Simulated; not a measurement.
The reference is CsPbCl3 in the cubic perovskite structure (space group Pm-3m, No. 221).

```xyz
5
Lattice="5.7357 0.0000 0.0000 0.0000 5.7357 0.0000 0.0000 0.0000 5.7357" Properties=species:S:1:pos:R:3 pbc="T T T"
Cs     0.0000     0.0000     0.0000
Pb     2.8678     2.8678     2.8678
Cl     0.0000     2.8678     2.8678
Cl     2.8678     2.8678     0.0000
Cl     2.8678     0.0000     2.8678
```

Cartesian axes are those of the cell as printed.

Calculations: plane-wave PAW DFT at the PBE level (unnamed code 420 eV), no spin-orbit coupling, earlier PAW set.

For the base:

| Property | Result |
|---|---|
| Valley order | R along ⟨111⟩ 2.22 eV; Γ 3.68 eV |

Perturbation: strain tensor (xx, yy, zz, yz, xz, xy) = (+0.48, −0.59, +0.07, −0.86, +0.24, +0.21) %, atoms relaxed at fixed cell.

Problem. What does the calculation give for the valley order, electron mass and energy relative to the base after the change?

Solution. The valley order (the lowest conduction-band minima on the path, energy above the VBM, named in the base's zone) becomes R along [111] 2.18 eV; M along [110] 2.69 eV; M along [011] 2.69 eV; M along [101] 2.71 eV; Γ 3.68 eV (base: R along ⟨111⟩ 2.22 eV; Γ 3.68 eV); the electron mass amounts to 0.17 mₑ along x, 0.64 mₑ along y, 0.40 mₑ along z (at R); the energy goes up by 0.5 meV/atom.

With Pb present, leaving out spin-orbit coupling can change the band edges. The levels and masses belong to the bands next to the band gap. Effective masses come from finite differences of ±0.01 Å⁻¹. Stability against distortions was not tested. Many cubic perovskites are stable only at high temperature; tilts and polar distortions were not tested. This is not the structure that CsPbCl3 has at room temperature and ambient pressure.
